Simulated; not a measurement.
Nb2O5 (C2/m, No. 12, 7 atoms in the cell; start mp-1595) was calculated with LDA (PAW).

Settings: plane-wave cutoff 520 eV, 10×10×8 k mesh (along the axes of the cell as run), Fermi–Dirac smearing 0.01 eV, no spin polarisation, scalar-relativistic PAW data made under PBE.

Cell (relaxed at this level):

Space group C2/m (No. 12); a = 12.803 Å, b = 3.795 Å, c = 3.908 Å, α = γ = 90.00°, β = 90.61°

```csv
atom,site,symmetry,x,y,z
Nb,4i,m,0.1467,0.0000,0.0579
O,4i,m,0.1496,0.0000,0.5158
O,2a,2/m,0.0000,0.0000,0.0000
O,4i,m,0.1851,0.5000,0.0038
```
(The calculation used a cell of 7 atoms; values per cell refer to that cell.)

**Question.** Give the computed band gap, smallest direct gap on the k points sampled and direct gap at Γ.

**Answer.** 
- band gap = 2.07 eV
- smallest direct gap on the k points sampled = 2.81 eV
- direct gap at Γ = 3.00 eV

Spin–orbit coupling is not included.

The computed numbers hold no vibrational or temperature effects.

Cost on a shared machine: very roughly 50 core-seconds.

A start named mp-… is a Materials Project structure, which need not be a measured phase.

The program is a code for electronic structure.
